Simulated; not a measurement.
Take BaO in the rock salt structure (space group Fm-3m, No. 225; a = 5.5734 Å) as the base. Axes: x, y, z lie along the cube axes.

Computed with PBE (PAW; 420 eV plane waves; scalar-relativistic without spin-orbit coupling).

Modification: the cell is compressed by 0.58 % along y with no lateral relaxation; the atoms relax in the strained cell.

Problem. Predict the stress tensor and what it implies for the stiffness.

Solution. Stress of the strained cell less that of the base (GPa, compression positive):
```
   0.27    0.00    0.00
   0.00    0.70    0.00
   0.00    0.00    0.27
```

Then −Δσ_ii/ε with ε = -0.0058 gives relaxed-ion elastic constants: C22 ≈ 120 GPa, C12 ≈ 47 GPa and C23 ≈ 47 GPa.

No phonon test of stability was made.
